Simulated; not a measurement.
Consider InN in the wurtzite structure (space group P6_3mc, No. 186; a = 3.5369 Å, c = 5.7136 Å).

The other end (x = 1) is GaN in the wurtzite structure (space group P6_3mc, No. 186): 11.37 Å³/atom, gap 1.88 eV.

The values are results of plane-wave PAW DFT at the PBEsol level (unnamed code 420 eV), no spin-orbit coupling, not measurements.

Ga replaces a fraction x of In; each row is one arrangement (x, atoms in the cell, starting space group or random), fully relaxed.

One change was made to it. Results:

```tsv
quantity	base	after
band gap	zero	0.14 eV
mixing energy (to 0.01 eV only: unlike meshes or grids)	–	+0.04 eV/atom
mean first-shell distances	–	In–N 2.144 Å (end compound 2.156 Å), Ga–N 1.987 Å (end compound 1.946 Å)
```

Question: Which of these changes matches the shifts?
A) x(Ga) = 0.167, 12 atoms, P3m1
B) x(Ga) = 0.667, 12 atoms, P3m1
C) x(Ga) = 0.5, 8 atoms, Pmn2_1
D) x(Ga) = 0.333, 12 atoms, R3

Answer: D, x(Ga) = 0.333, 12 atoms, R3. For comparison, the band gap in the other runs: x(Ga) = 0.5, 8 atoms, Pmn2_1 gives 0.42 eV; x(Ga) = 0.167, 12 atoms, P3m1 gives zero; x(Ga) = 0.667, 12 atoms, P3m1 gives 0.32 eV.

Each cell is one ordered arrangement of few atoms, which overstates ordering effects compared with a random alloy. Stability against distortions was not tested. The final runs are not spin-polarised. The zero or small gap of In2GaN3, InN and In5GaN6 can change with the level of theory.
